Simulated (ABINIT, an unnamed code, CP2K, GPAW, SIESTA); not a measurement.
Code comparison for a sheet of PtSe₂ (3 atoms in the cell)

Band-structure calculation.

```
PtSe2
1.0
    3.61926     0.00000     0.00000
   -1.80963     3.13437     0.00000
    0.00000     0.00000    16.98204
Pt Se
1 2
Cartesian
  0.00000   0.00000   8.49102
  0.00000   2.08958   9.98204
  1.80963   1.04479   7.00000
```

Shared settings, as the unnamed code writes them: kpoints.mp_grid.grid = 9 9 1; scf.occupations.method = gaussian; scf.occupations.width = 0.01 Ry. Potentials and cutoffs stand in the table.

| code | model | gap along the path (eV) | smallest direct gap (eV) | cutoff |
|---|---|---|---|---|
| ABINIT | PBE, PAW (JTH v2.0 PBE PAW) | 0.80 | 1.08 | 21 Ha |
| GPAW | PBE, GPAW PAW datasets PBE (gpaw-data 1.0.1) | 0.79 | 1.08 | 550 eV |
| SIESTA | GGA PBE, numerical atomic orbitals DZP, PseudoDojo PBE standard norm-conserving potentials (rewritten from UPF to PSML) | 0.88 | 1.19 | grid 300 Ry |
| CP2K | PBE, GPW, DZVP-MOLOPT-SR-GTH basis, GTH-PBE potentials (GTH_POTENTIALS) | 0.88 | 1.17 | grid 500 Ry |
| unnamed code | PBE, PAW files | 0.83 | 1.12 | default |

On the unnamed code's run: spin-orbit coupling is off.

The spread over the programs that give each value: gap along the path within 0.09 eV; smallest direct gap within 0.11 eV.

SIESTA and CP2K use small atom-centred bases, whose incompleteness enters pressures, forces and empty levels differently from a plane-wave cutoff.

The starting cell was generated: these elements placed on a structure prototype, without a prior relaxation; it need not be a known phase or ordering of this composition. Its lattice was rescaled in the plane by a random factor within 2.5 % of one.

Left out of this page: Quantum ESPRESSO and Elk (not drawn, or without a comparable value); FLEUR (with a known weakness of the program).

Keys are those of the unnamed code.
